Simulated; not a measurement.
Subject: the energy change from cell B to cell A (S put in, in a slab cell with 16 atoms a plane). Reaction: cell B + H2S (gas) → cell A + H2 (gas). A negative value means that the right-hand side lies lower.

Cell A: a layer of MoSe2 (P6₃/mmc), 48 atoms, hexagonal cell of 13.11 Å (148.8 Å²), symmetry P3m1 within 0.02 Å, 3.4 Å thick under 16 Å of vacuum, in-plane vectors held at the crystal's; planes from bottom to top: Se16 | Mo16 | Se15S; added, foreign or displaced atoms, within the planes: S bound to 3 Mo at 2.40 Å; spin state with PBE: run without spin, k-point mesh 2×2×1.
```xyz
48
Lattice="13.1086 0.0000 0.0000 -6.5543 11.3524 0.0000 0.0000 0.0000 19.1690" Properties=species:S:1:pos:R:3 pbc="T T T"
Mo     0.0024     0.0037     9.5910
Se     1.6479     0.9668    11.2571
Se     1.6369     0.9435     7.9049
Mo    -1.6342     2.8384     9.5910
Se     0.0226     3.7818    11.2571
Se    -0.0030     3.7839     7.9049
Mo    -3.2771     5.6758     9.5909
Se    -1.6336     6.6193    11.2650
Se    -1.6407     6.6234     7.9119
Mo     8.1925     8.5145     9.5909
Se    -3.2771     9.4661    11.2650
Se    -3.2771     9.4578     7.9119
Mo     3.2771     0.0026     9.5823
Se     4.9064     0.9668    11.2571
Se     4.9173     0.9435     7.9049
Mo     1.6607     2.8508     9.5662
Se     3.2771     3.7841     7.8511
Mo     0.0023     5.6749     9.5823
Se     1.6519     6.6038    11.2571
Se     1.6372     6.6249     7.9049
Mo    -1.6382     8.5145     9.5909
Se     0.0010     9.4609    11.2674
Se     0.0013     9.4611     7.9163
Mo     6.5518     0.0037     9.5910
Se     8.1901     0.9476    11.2694
Se     8.1936     0.9456     7.9161
Mo     4.8936     2.8508     9.5662
Se     6.5316     3.7818    11.2571
Se     6.5573     3.7839     7.9049
Mo     3.2771     5.6507     9.5662
Se     4.9024     6.6038    11.2571
Se     4.9170     6.6249     7.9049
Mo     1.6405     8.5103     9.5910
Se     3.2771     9.4571    11.2694
Se     3.2771     9.4612     7.9161
Mo     9.8314     0.0000     9.5937
Se    11.4727     0.9476    11.2694
Se    11.4692     0.9456     7.9161
Mo     8.1885     2.8384     9.5910
Se     9.8314     3.7830    11.2674
Se     9.8314     3.7826     7.9163
Mo     6.5520     5.6749     9.5823
Se     8.1879     6.6193    11.2650
Se     8.1950     6.6234     7.9119
Mo     4.9138     8.5103     9.5910
Se     6.5533     9.4609    11.2674
Se     6.5530     9.4611     7.9163
S      3.2771     3.7841    11.0750
```

Cell B: a layer of MoSe2 (P6₃/mmc), 47 atoms, hexagonal cell of 13.11 Å (148.8 Å²), symmetry P3m1 within 0.02 Å, 3.5 Å thick under 16 Å of vacuum, in-plane vectors held at the crystal's; planes from bottom to top: Se16 | Mo16 | Se15; Se missing from the crystal's sites; spin state with PBE: run without spin, k-point mesh 2×2×1.
```yaml
crystal:
  lattice:
    - [13.10857, 0.00000, 0.00000]
    - [-6.55429, 11.35236, 0.00000]
    - [0.00000, 0.00000, 19.16901]
  atoms:
    - { symbol: Mo, position: [0.00117, 0.00103, 0.50132] }
    - { symbol: Se, position: [0.17458, 0.09140, 0.58656] }
    - { symbol: Se, position: [0.16632, 0.08506, 0.41188] }
    - { symbol: Mo, position: [0.00117, 0.25014, 0.50132] }
    - { symbol: Se, position: [0.17458, 0.33318, 0.58656] }
    - { symbol: Se, position: [0.16632, 0.33126, 0.41188] }
    - { symbol: Mo, position: [0.99970, 0.49940, 0.50084] }
    - { symbol: Se, position: [0.16796, 0.58204, 0.58730] }
    - { symbol: Se, position: [0.16679, 0.58321, 0.41335] }
    - { symbol: Mo, position: [0.99970, 0.75030, 0.50084] }
    - { symbol: Se, position: [0.16796, 0.83591, 0.58730] }
    - { symbol: Se, position: [0.16679, 0.83359, 0.41335] }
    - { symbol: Mo, position: [0.25171, 0.00341, 0.49923] }
    - { symbol: Se, position: [0.41682, 0.09140, 0.58656] }
    - { symbol: Se, position: [0.41874, 0.08506, 0.41188] }
    - { symbol: Mo, position: [0.25810, 0.25405, 0.49651] }
    - { symbol: Se, position: [0.41667, 0.33333, 0.40605] }
    - { symbol: Mo, position: [0.25171, 0.49829, 0.49923] }
    - { symbol: Se, position: [0.41682, 0.57542, 0.58656] }
    - { symbol: Se, position: [0.41874, 0.58368, 0.41188] }
    - { symbol: Mo, position: [0.25060, 0.75030, 0.50084] }
    - { symbol: Se, position: [0.41644, 0.83322, 0.58871] }
    - { symbol: Se, position: [0.41764, 0.83382, 0.41396] }
    - { symbol: Mo, position: [0.49986, 0.00103, 0.50132] }
    - { symbol: Se, position: [0.66607, 0.08393, 0.58920] }
    - { symbol: Se, position: [0.66680, 0.08320, 0.41444] }
    - { symbol: Mo, position: [0.49595, 0.25405, 0.49651] }
    - { symbol: Se, position: [0.65860, 0.33318, 0.58656] }
    - { symbol: Se, position: [0.66494, 0.33126, 0.41188] }
    - { symbol: Mo, position: [0.49595, 0.49190, 0.49651] }
    - { symbol: Se, position: [0.65860, 0.57542, 0.58656] }
    - { symbol: Se, position: [0.66494, 0.58368, 0.41188] }
    - { symbol: Mo, position: [0.49986, 0.74883, 0.50132] }
    - { symbol: Se, position: [0.66607, 0.83215, 0.58920] }
    - { symbol: Se, position: [0.66680, 0.83359, 0.41444] }
    - { symbol: Mo, position: [0.75000, 0.00000, 0.50208] }
    - { symbol: Se, position: [0.91785, 0.08393, 0.58920] }
    - { symbol: Se, position: [0.91641, 0.08320, 0.41444] }
    - { symbol: Mo, position: [0.74897, 0.25014, 0.50132] }
    - { symbol: Se, position: [0.91678, 0.33356, 0.58871] }
    - { symbol: Se, position: [0.91618, 0.33236, 0.41396] }
    - { symbol: Mo, position: [0.74659, 0.49829, 0.49923] }
    - { symbol: Se, position: [0.91409, 0.58204, 0.58730] }
    - { symbol: Se, position: [0.91641, 0.58321, 0.41335] }
    - { symbol: Mo, position: [0.74897, 0.74883, 0.50132] }
    - { symbol: Se, position: [0.91678, 0.83322, 0.58871] }
    - { symbol: Se, position: [0.91618, 0.83382, 0.41396] }
```

Reference: an isolated H2 molecule (singlet) in a box of 11 × 11 × 13 Å.

Reference: an isolated H2S molecule (singlet) in a box of 11 × 13 × 13 Å.

Computed with an electronic-structure code (plane waves, PAW), the program's default PAW set, cutoff 420 eV. The structures are at rest with PBE+D3(BJ), within the held lattices; other levels are single points on them. Neutral cells; Fermi-Dirac smearing of at most 0.05 eV in the solids, energies taken to zero width. The lattices are those relaxed with PBE+D3(BJ), so at other levels the solids can be strained, which adds to the spread. Larger cells are relaxed from a start prepared with the learned potential CHGNet till forces fall under 0.03 eV/Å, which some starts already meet. A dispersion term (D3(BJ), or D4 for r2SCAN) was computed beside these levels and is taken off wherever the name lacks it. The PAW files were made for PBE and serve at the other functionals too. Space groups of crystals are read within 0.01 Å. Static lattices, no vibrational contributions. The structures are the rest points that the relaxations reached, not proven lowest. The d electrons get no Hubbard U. No correction for cell size. Cell A has symmetry P3m1 within 0.02 Å and got no random move, so less symmetric positions, which may lie lower, weren't tried. Cell B has symmetry P3m1 within 0.02 Å and got no random move, so less symmetric positions, which may lie lower, weren't tried.

### Question
Predict the value from PBE+D3(BJ).

### Answer
-3.03 eV, for cell B + H2S (gas) → cell A + H2 (gas).

### Question
How does the value move with the functional?

### Answer
```csv
Method,value (eV),less PBE+D3(BJ)
PBE,-2.48,0.55
HSE06,-2.75,0.28
```

The levels shown span 0.55 eV, from PBE+D3(BJ) (-3.03) to PBE (-2.48).

The program is an electronic-structure code.
